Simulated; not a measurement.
Start from CdTe in the zinc blende structure (space group F-43m, No. 216; a = 6.489 Å). Axes: x, y, z lie along the cube axes.

The values are results of PBEsol, PAW, 420 eV (without spin-orbit coupling), not measurements.

Base values:

| Property | Value |
|---|---|
| Valley order | Γ 0.65 eV; L along ⟨111⟩ 1.74 eV |
| Valence-band top at Γ | 0.00, 0.00, 0.00 eV |

It is then changed as follows: uniaxial strain ε_zz = −3.00 %, all other strain components held at zero; the atoms relax in the strained cell.

Problem. What happens to the valley order?

Solution. The valley order (the lowest conduction-band minima on the path, energy above the VBM, named in the base's zone) becomes Γ 0.67 eV; L along ⟨111⟩ 1.69 eV, all four L valleys staying equivalent under strain along z (base: Γ 0.65 eV; L along ⟨111⟩ 1.74 eV).

Problem. What happens to the valence-band top at Γ?

Solution. The valence-band top at Γ (three highest levels, from the VBM) changes from 0.00, 0.00, 0.00 eV to 0.00, -0.10, -0.10 eV.

Spin-orbit coupling, missing from the scalar runs, can matter with Te. The levels and masses belong to the bands next to the band gap. Stability against distortions was not tested.
